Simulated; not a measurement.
Consider BN in the h-BN type structure (space group P6_3/mmc, No. 194; a = 2.5064 Å, c = 6.6147 Å; layered, stacked along the Cartesian z axis). Axes: x lies along a and z along c of the hexagonal cell.

All numbers come from PBE-D3(BJ), spin-orbit coupling left out.

Strains are applied to the cell and any free atomic positions relax; under stress the whole cell relaxes.

One change was made to it. Results:

```csv
quantity,base,after
energy relative to the base (free energy F),0 meV/atom,0.0 meV/atom
shortest interatomic distance,1.447 Å,1.447 Å
```

Task: What was done to the base?
A) isotropic strain +0.95 %
B) tensor shear ε_xy = +3.20 %
C) uniaxial stress, 0.5 GPa compression along x

Result: C, uniaxial stress, 0.5 GPa compression along x. For comparison, the energy relative to the base in the other runs: tensor shear ε_xy = +3.20 % gives +39 meV/atom; isotropic strain +0.95 % gives +5.4 meV/atom.

Beyond what the load breaks, stability against distortions was not tested.
